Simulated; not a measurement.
Take HgS in the zinc blende structure (space group F-43m, No. 216) as the base.

```
CELL_PARAMETERS angstrom
      0.00000     2.93799     2.93799
      2.93799     0.00000     2.93799
      2.93799     2.93799     0.00000
ATOMIC_POSITIONS crystal
  S  0.75000 0.75000 0.75000
  Hg 0.00000 0.00000 0.00000
```

The other end (x = 1) is AuS in the zinc blende structure (space group F-43m, No. 216; a hypothetical phase, not in the database extracts checked): 21.53 Å³/atom, gap zero; this end may not be an ambient phase.

The values are results of PBEsol (PAW, no spin-orbit coupling), earlier PAW set, not measurements.

For the base:

```
Item                            Result
-----------------------------  -------
Shortest interatomic distance  2.544 Å
```

It is then changed as follows: a fraction x = 0.5 of the Hg sites is given to Au, ordered in a cell of 4 atoms (starting symmetry R3m) and fully relaxed.

Tabulated Pauling electronegativity and covalent radius: Hg 2.00, 1.32 Å; Au 2.54, 1.36 Å.

Starting cell:

```yaml
crystal:
  lattice:
    - [-2.86204, 2.86204, 0.00000]
    - [-2.86204, 0.00000, -2.86204]
    - [-5.72409, -2.86204, 2.86204]
  atoms:
    - { symbol: S, position: [0.12500, 0.12500, 0.62500] }
    - { symbol: S, position: [0.62500, 0.62500, 0.12500] }
    - { symbol: Au, position: [0.00000, 0.00000, 0.00000] }
    - { symbol: Hg, position: [0.50000, 0.50000, 0.50000] }
```

### Question
What does the calculation give for the shortest interatomic distance and mixing energy after the change?

### Answer
The shortest interatomic distance falls by 0.1279 Å, from 2.544 Å to 2.417 Å; the mixing energy is +0.02 eV/atom (to 0.01 eV only: unlike meshes or grids) (against an end that may be hypothetical).

Each cell is one ordered arrangement of few atoms, which overstates ordering effects compared with a random alloy. With Hg present, leaving out spin-orbit coupling can change the band edges. No phonon test of stability was made. All final runs are without spin polarisation. An odd electron count without spin: HgAuS2 and AuS. The zero or small gap of HgS can change with the level of theory.
